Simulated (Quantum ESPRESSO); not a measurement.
**Relaxation of the atoms of a (100) slab of CsBr (cut from a parent of space group no. 221; 6 atoms in the cell) at several settings**

```xyz
6
Lattice="4.3256 0.0000 0.0000 0.0000 4.3256 0.0000 0.0000 0.0000 24.8141" Properties=species:S:1:pos:R:3 pbc="T T T"
Cs     0.0920     0.0378     9.2006
Cs    -0.0524    -0.0827    13.5469
Cs     0.0114     0.0056    17.8257
Br     2.0541     2.1820     6.9714
Br     2.2586     2.1795    11.3343
Br     2.1247     2.1663    15.5633
```

Base: PBE, PseudoDojo standard norm-conserving (PBE) pseudopotentials (Quantum ESPRESSO 7.5). Its settings: ecutwfc = 50 Ry; occupations = smearing; smearing = gauss; degauss = 0.019992 Ry; potentials = {Cs: Cs.upf, Br: Br.upf}; K_POINTS = automatic 3 3 1 0 0 0; conv_thr = 1e-09 Ry; mixing_beta = 0.3.

Each line gives the change from the base single point and the result:

- atoms moved at random; calculation: scf → relax; tprnfor: true → default; tstress: true → default; ion_dynamics: default → bfgs: largest force (vector length) 0.015 eV/Å; relaxation steps 30; free energy against the base single point -112.1 meV/atom.
- atoms moved at random; calculation: scf → relax; tprnfor: true → default; tstress: true → default; ion_dynamics: default → damp: largest force (vector length) 0.022 eV/Å; free energy against the base single point -112.1 meV/atom.
- atoms moved at random; calculation: scf → relax; tprnfor: true → default; tstress: true → default; ion_dynamics: default → fire: largest force (vector length) 0.011 eV/Å; free energy against the base single point -112.2 meV/atom.

The starting cell comes from a database of computed structures (which also holds hypothetical and non-ambient phases and stackings), without a prior relaxation at this level. The slab is cut from that crystal, and its faces are unrelaxed in the base single point and at the start of each relaxation. Its atoms were displaced at random. Spin polarisation is off, though cut faces can carry moments; the slab shows no gap. One face of this cut ends on Cs and the other on Br, so the slab is polar, and its missing gap comes from the cut, not from bulk CsBr, which is an insulator. No dipole correction was used. Without a gap this mesh is coarse (it stands for a supercell whose shortest in-plane vector is 13 Å).
